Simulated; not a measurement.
Consider the energy of the reaction as written. Reaction: 2 C (graphite) + Cl2 (gas) → cell A. A negative value means that the right-hand side lies lower.

Cell A: a slab of composition C2Cl2, 4 atoms, hexagonal cell of 2.91 Å (7.3 Å²), symmetry P-3m1 within 0.02 Å, 4.0 Å thick under 16 Å of vacuum, in-plane vectors held at the given values, so it may be strained; planes from bottom to top: Cl | C × 2 | Cl; a model cell; spin state with PBE: run without spin, k-point mesh 12×12×1.
```
CCl
1.0
    2.91000     0.00000     0.00000
   -1.45500     2.52013     0.00000
    0.00000     0.00000    20.00000
C Cl
2 2
Direct
  0.00000   0.00000   0.51269
  0.33333   0.66667   0.48731
  0.00000   0.00000   0.60019
  0.33333   0.66667   0.39981
```

Reference: C (graphite, P6₃/mmc), 4 atoms in the cell, k-point mesh 18×18×6 on the run's own vectors. Conventional cell: a = 2.465 Å, b = 2.465 Å, c = 6.742 Å, α = 90.00°, β = 90.00°, γ = 120.00°.

Reference: an isolated Cl2 molecule (singlet) in a box of 11 × 11 × 14 Å.

Computed with an electronic-structure code (plane waves, PAW), the program's default PAW set, cutoff 420 eV, 500 eV for r2SCAN. The structures are at rest with PBE+D3(BJ), within the held lattices; other levels are single points on them. HSE06 runs on coarser k-point meshes, mended by the PBE difference between the two meshes. Some cells are metallic or hold partly filled levels, where a hybrid on a coarse mesh is less sure. Neutral cells; Fermi-Dirac smearing of at most 0.05 eV in the solids, energies taken to zero width. The lattices are those relaxed with PBE+D3(BJ) or held as stated, so at other levels the solids can be strained, which adds to the spread. A dispersion term (D3(BJ), or D4 for r2SCAN) was computed beside these levels and is taken off wherever the name lacks it. Nuclei at rest; no vibrational terms. Values are for these cell sizes. Cell A has symmetry P-3m1 within 0.02 Å and got no random move, so less symmetric positions, which may lie lower, weren't tried.

Estimate the value that r2SCAN returns for this input.

2.73 eV, for 2 C (graphite) + Cl2 (gas) → cell A.

List the value at the remaining levels and say how far they part.


```csv
Level,value (eV),less r2SCAN
PBE,2.86,0.13
PBE+D3(BJ),2.56,-0.17
r2SCAN+D4,2.63,-0.10
HSE06,2.94,0.21
```

The levels shown span 0.38 eV, from PBE+D3(BJ) (2.56) to HSE06 (2.94).

The program is an electronic-structure code.
